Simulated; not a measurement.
Worked example: zone-centre phonon calculation of K₂Pt (Fm-3m, 3 atoms in the cell).

Method: LDA (PW92), default PAW files made with PBE (plane waves).

```xyz
3
Lattice="0.0000 3.7701 3.7701 3.7701 0.0000 3.7701 3.7701 3.7701 0.0000" Properties=species:S:1:pos:R:3 pbc="T T T"
K      5.6552     5.6552     5.6552
K      1.8851     1.8851     1.8851
Pt     0.0000     0.0000     0.0000
```

Reference input (self-consistent single point, DFT, LDA (PW92), plane waves, default PAW files made with PBE): basis.ecutwfc = 420 eV; kpoints.mp_grid.grid = 6 6 6; hamiltonian.xc = lda; hamiltonian.pseudopotentials = {kind: paw} (the program's default PAW files); scf.occupations.method = fermi_dirac; scf.occupations.width = 0.05 eV. This run's input differs from it in these lines:

Input:
```diff
@@ -11,3 +11,3 @@
 basis:
-  ecutwfc: 420.0
+  ecutwfc: 505.0
 kpoints:
@@ -18,7 +18,7 @@
 scf:
-  occupations: { method: fermi_dirac, width: 0.05 }
-output:
-  forces: true
-  eigenvalues: true
-  stress: true
+  occupations: { method: fixed }
+phonons:
+  method: dfpt
+  dielectric: true
+  rigid_motions: translations
```

The program printed (abridged):

```
SCF iter   1: F=—  HF=-15237.112137 eV  |F-HF|=—  |Δ(HF+E_count)|=         —  Δρ=4.21e-3  dr2=8.69e-3  ethr=1.77e-3  ⟨swp⟩=4.9  Hψ=4041  notcnv=0  defer=77
all-band conjugate gradients solve this SCF's bands
preconditioner: auto → none
SCF iter   2: F=—  HF=-15237.111528 eV  |F-HF|=—  |Δ(HF+E_count)|=   6.09e-4  Δρ=2.34e-3  dr2=4.75e-3  ethr=2.41e-5  ⟨swp⟩=2.3  Hψ=1970  notcnv=0  defer=82
SCF iter   3: F=—  HF=-15237.111952 eV  |F-HF|=—  |Δ(HF+E_count)|=   4.24e-4  Δρ=1.96e-3  dr2=6.16e-3  ethr=1.32e-5  ⟨swp⟩=2.0  Hψ=1391  notcnv=0  defer=81
   [... lines left out ...]
SCF iter   5: F=—  HF=-15237.110838 eV  |F-HF|=—  |Δ(HF+E_count)|=   1.50e-6  Δρ=3.30e-5  dr2=1.36e-6  ethr=1.03e-7  ⟨swp⟩=2.4  Hψ=1698  notcnv=0  defer=35
SCF iter   6: F=—  HF=-15237.110839 eV  |F-HF|=—  |Δ(HF+E_count)|=   8.56e-7  Δρ=1.12e-5  dr2=1.50e-7  ethr=3.78e-9  ⟨swp⟩=2.0  Hψ=1287  notcnv=0
SCF iter   7: F=—  HF=-15237.110839 eV  |F-HF|=—  |Δ(HF+E_count)|=   1.76e-8  Δρ=2.11e-6  dr2=7.24e-9  ethr=4.16e-10  ⟨swp⟩=2.0  Hψ=1230  notcnv=0
SCF iter   8: F=-15237.110839 eV  HF=-15237.110839 eV  |F-HF|=7.28e-12  |Δ(HF+E_count)|=   1.13e-9  Δρ=1.43e-7  dr2=1.33e-11  ethr=1.00e-12  ⟨swp⟩=7.0  Hψ=6442  notcnv=0
SCF 1 converged in 8 iterations: F = -15237.110839 eV  dr2 = 1.33e-11
DFPT response loops at Γ: preconditioner auto → none (the input reference at scf.mixing.eps_inf says where Resta's filter doesn't serve); β = 0.50 …
── the response to a field inside a basis, on 6×6×6 k-points: an SCF that follows is theirs, and a resumed run solves both again ──
Crystal: 3 atoms, lattice volume = 107.176 Å³
Bands: 19, of which v1, the nominal top of the filled ones, is band 18 counted from 1 (17 counted from 0)
k-points: 28 of 216 (irreducible under 12 space group operations)
Initial density: handed on by an earlier stage of this run
Initial wavefunctions: pseudopotential atomic-orbital guess (no wavefunctions were taken with the density)
Eigensolver: Dense (28 Hₖ)
   [... lines left out ...]
Free energy (F): -15237.110839 eV
Fermi energy:    4.336905 eV
   [... lines left out ...]
      ω (cm⁻¹)  modes    IR ((D/Å)²/amu)
         83.61      2             3.0332
        110.67      3             0.0000
        114.08      1             1.5166
  optical modes at Γ + LO–TO along q̂ = [0.0000, 0.0000, 1.0000]:
      ω (cm⁻¹)  modes    IR ((D/Å)²/amu)
         83.61      2             3.0332
        110.67      3             0.0000
        114.08      1             1.5166
```

The run's two SCFs took 12 iterations in all.

Summary of the result:
Free energy E − TS (on the zero of these files): -15237.1108 eV
Top of the valence band (on the code's own zero): 4.34 eV
Gap on the k-point mesh: 1.32 eV
Zone-centre frequencies (cm⁻¹; negative means imaginary): 0, 0, 0, 84, 84, 84, 111, 111, 111
ε∞, its susceptibility summed on 10×10×10 k-points, with an error estimated by the program at 0.013 (xx, yy, zz): 5.01, 5.01, 5.01
Born charges (mean of the diagonal, e): K 0.96, K 0.96, Pt -1.92

The starting cell comes from a database of computed structures (which also holds hypothetical and non-ambient phases and stackings), without a prior relaxation at this level. Its lattice was rescaled by up to half a per cent. Spin-orbit coupling is off. The frequencies listed for the zone centre hold no LO-TO term.

Cost on one core of a shared machine: roughly 60 s.
